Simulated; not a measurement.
**Thickness series in KBr**

The reference is KBr in the rock salt structure (space group Fm-3m, No. 225; a = 6.705 Å). Axes: x, y, z lie along the cube axes.

Free-standing slabs (2 atom(s) a layer) normal to the z axis with 15 Å of vacuum; in-plane cell held at bulk.

Level of theory: Kohn–Sham DFT with the PBE functional, run with PAW and 420 eV plane waves, scalar-relativistic without spin-orbit coupling.

Notes on the quantities. excess energy per area of both faces: slab less bulk energy over the cell's area: twice a surface energy; layer's space group: with vacuum.

| case | band gap | thickness between the outermost nuclei | excess energy per area of both faces | layer's space group | gap character |
|---|---|---|---|---|---|
| base | 4.31 eV | – | – | – | – |
| 1 layer | 4.18 eV | – | – | P4/mmm (No. 123) | ___ |
| 2 layers | 4.37 eV | 3.42 Å | ___ | P4/nmm (No. 129) | direct at Γ |
| 3 layers | 4.32 eV | 6.74 Å | 0.21 J/m² | P4/mmm (No. 123) | direct at Γ |
| 4 layers | 4.32 eV | 10.10 Å | 0.21 J/m² | P4/nmm (No. 129) | direct at Γ |
| 5 layers | 4.32 eV | 13.45 Å | 0.21 J/m² | P4/mmm (No. 123) | direct at Γ |
| 6 layers | 4.31 eV | 16.81 Å | 0.21 J/m² | P4/nmm (No. 129) | direct at Γ |
| 7 layers | 4.31 eV | 20.16 Å | 0.21 J/m² | P4/mmm (No. 123) | direct at Γ |

Task: What belongs in the blanks?

Result: 
- 1 layer, gap character: indirect, M → Γ
- 2 layers, excess energy per area of both faces: 0.20 J/m²

Slab and bulk use different k-meshes, which limits the precision of the excess energy. No phonon test of stability was made. k-point labels follow each cell's own Brillouin zone.
